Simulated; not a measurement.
H2S on the (101) surface of alpha cristobalite (a metastable polymorph) (every outer O closed by H; a constructed slab, bottom: O), one in a cell of 44 Å², started at the site 'top H'

Host crystal: alpha cristobalite, with a band gap (PBE, scalar-relativistic without spin-orbit coupling).

Method: PBE with D3(BJ) dispersion (plane waves to 420 eV, PAW).

Set-up: 33 atoms, 9.2 Å thick at the start with caps and adatoms under the adsorbate (thin: gaps and levels are the slab's own); mesh 4x3x1; 0.01 eV smearing; dipole correction on; 15 atoms held, the rest relaxed; no symmetry held; no spin, no spin-orbit, no U. At the end no host atom lies within bonding distance. In D3-corrected PBE it is, or lies within 0.03 eV of, the lowest of the starts that converged.

The adsorption energy against H2S(g) is -0.52 eV. The gap of the slab on its k-mesh is 4.78 eV and the highest filled level below the top vacuum level is 7.00 eV. The change of the step from the bottom to the top vacuum level, against the clean slab is 0.14 eV and the energy released by relaxation is 0.76 eV. The height of the binding atom over the mean of the host atoms within 0.3 Å of the top one is 1.494 Å. The nearest host atoms of the binding atom is H at 2.16 Å, O at 3.15 Å, H at 3.25 Å, the largest move of a host atom comes out as 0.13 Å and the caution is the clean host was not checked against rearrangement in a larger or rattled cell. The note comes out as in the relaxation the adsorbate left its starting site by 1.5 Å and the cost comes out as around 18 core-minutes (rough).

A negative adsorption energy means that the adsorbate is more stable on the surface than in its reference.
